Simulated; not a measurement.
# Effect of x(B) = 0.75, 8 atoms, C2/m on GaN

Consider GaN in the rock salt structure (space group Fm-3m, No. 225; a = 4.219 Å).

The other end (x = 1) is GaB in the rock salt structure (space group Fm-3m, No. 225; a hypothetical phase, not in the database extracts checked): 11.68 Å³/atom, gap zero; this end may not be an ambient phase.

Now apply this change: B replaces 75.0 % of the N, ordered in a cell of 8 atoms (starting symmetry C2/m) and fully relaxed.

All numbers come from PBEsol (PAW; 420 eV plane waves; scalar-relativistic without spin-orbit coupling). Settings: 15×15×8 k-points, 0.05 eV Fermi–Dirac smearing, for the changed cell.

| quantity | base | changed | shift |
|---|---|---|---|
| volume per atom | 9.39 Å³ | 11.18 Å³ | +1.79 Å³ |
| density | 7.40 g/cm³ | 6.04 g/cm³ | -1.36 g/cm³ |
| shortest interatomic distance | 2.110 Å | 2.113 Å | +0.003 Å |
| band gap | 0.54 eV | zero | – |
| mixing energy (to 0.01 eV only: unlike meshes or grids) (against an end that may be hypothetical) | – | +0.07 eV/atom | – |
| deviation of the volume from the linear (Vegard-type) interpolation | – | +0.7 % | – |
| mean first-shell distances | – | N–Ga 2.139 Å (end compound 2.110 Å), B–Ga 2.278 Å (end compound 2.269 Å) | – |

Final structure:

```xyz
8
Lattice="5.4428 -1.4880 0.0000 5.4428 1.4880 0.0000 -1.1273 0.0000 5.5231" Properties=species:S:1:pos:R:3 pbc="T T T"
Ga     5.6653     0.0000     4.8685
Ga     0.9257     0.0000     1.9861
Ga     4.0930     0.0000     0.6546
Ga     8.8326     0.0000     3.5370
B      4.8791     0.0000     2.7615
N      0.0000     0.0000     0.0000
B      1.8158     0.0000     4.1830
B      7.9425     0.0000     1.3401
```

Cost of the whole job for the changed cell (relaxation, final SCF and bands): very roughly 26 core-minutes.

These are small ordered cells, not random alloys; other orderings at the same x differ. No phonon test of stability was made. All final runs are without spin polarisation. Ga4B3N has a high density of states at the Fermi level and may be magnetic at this level. This is not the structure that GaN has at room temperature and ambient pressure.
